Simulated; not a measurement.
**Sn (model structure, started from the Ge type, P4₃2₁2, No. 96, 12 atoms in the cell): lattice parameter c by level of theory**

No measured value is used here.

```tsv
level (code)	value (Å)
LDA	7.674
PBE	?
PBEsol	7.694
r²SCAN	7.983
```

**Question.** What belongs in the gaps?

**Answer.** 
- PBE, value (Å): 7.950

Cutoffs differ between the levels. The program's density-functional and Hartree–Fock values are scalar-relativistic unless marked +SOC, with PAW data made under PBE.

A model structure was made by putting elements into a prototype or built by hand; it is no filed structure, need not be a known phase, and can be a saddle point held by its symmetry.
